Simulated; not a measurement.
End structure of Sn on a W site (middle of the slab) in a 3x3 cell of the 1x1 (110) surface of bcc W:

```yaml
crystal:
  lattice:
    - [8.27303, 0.00000, 0.00000]
    - [-2.75768, 7.79988, 0.00000]
    - [0.00000, 0.00000, 26.00000]
  atoms:
    - { symbol: W, position: [0.16667, 0.16667, 0.37289] }
    - { symbol: W, position: [0.16667, 0.50000, 0.37289] }
    - { symbol: W, position: [0.16667, 0.83333, 0.37289] }
    - { symbol: W, position: [0.50000, 0.16667, 0.37289] }
    - { symbol: W, position: [0.50000, 0.50000, 0.37289] }
    - { symbol: W, position: [0.50000, 0.83333, 0.37289] }
    - { symbol: W, position: [0.83333, 0.16667, 0.37289] }
    - { symbol: W, position: [0.83333, 0.50000, 0.37289] }
    - { symbol: W, position: [0.83333, 0.83333, 0.37289] }
    - { symbol: Sn, position: [0.00000, 0.00000, 0.45985] }
    - { symbol: W, position: [0.99936, 0.33992, 0.45733] }
    - { symbol: W, position: [0.00064, 0.66008, 0.45733] }
    - { symbol: W, position: [0.33992, 0.99936, 0.45733] }
    - { symbol: W, position: [0.33248, 0.33248, 0.45741] }
    - { symbol: W, position: [0.33385, 0.66615, 0.45704] }
    - { symbol: W, position: [0.66008, 0.00064, 0.45733] }
    - { symbol: W, position: [0.66615, 0.33385, 0.45704] }
    - { symbol: W, position: [0.66752, 0.66752, 0.45741] }
    - { symbol: W, position: [0.17095, 0.17095, 0.54769] }
    - { symbol: W, position: [0.16771, 0.50057, 0.54515] }
    - { symbol: W, position: [0.16675, 0.83325, 0.54476] }
    - { symbol: W, position: [0.50057, 0.16771, 0.54515] }
    - { symbol: W, position: [0.50000, 0.50000, 0.54530] }
    - { symbol: W, position: [0.49943, 0.83229, 0.54515] }
    - { symbol: W, position: [0.83325, 0.16675, 0.54476] }
    - { symbol: W, position: [0.83229, 0.49943, 0.54515] }
    - { symbol: W, position: [0.82905, 0.82905, 0.54769] }
    - { symbol: W, position: [0.00000, 0.00000, 0.62981] }
    - { symbol: W, position: [0.99959, 0.33434, 0.62904] }
    - { symbol: W, position: [0.00041, 0.66566, 0.62904] }
    - { symbol: W, position: [0.33434, 0.99959, 0.62904] }
    - { symbol: W, position: [0.33282, 0.33282, 0.62957] }
    - { symbol: W, position: [0.33278, 0.66722, 0.62870] }
    - { symbol: W, position: [0.66566, 0.00041, 0.62904] }
    - { symbol: W, position: [0.66722, 0.33278, 0.62870] }
    - { symbol: W, position: [0.66718, 0.66718, 0.62957] }
```

Model: 36-atom slab, 6.6 Å thick at the start (thin: gaps and levels are the slab's own), 4x4x1 mesh, Fermi-Dirac 0.1 eV, dipole correction, 9 atoms held, the rest relaxed; symmetry of the start imposed; no spin, no spin-orbit, no U.

### Question
What change of the top face's work function, against the clean slab, does PBE run with an electronic-structure code give?

### Answer
-0.011 eV

### Question
What work function of the top face does PBE give?

### Answer
4.81 eV

### Question
What formation energy against beta tin, bcc W does PBE give?

### Answer
2.16 eV

### Question
What is the computed change of the step from the bottom to the top vacuum level, against the clean slab (PBE)?

### Answer
-0.096 eV
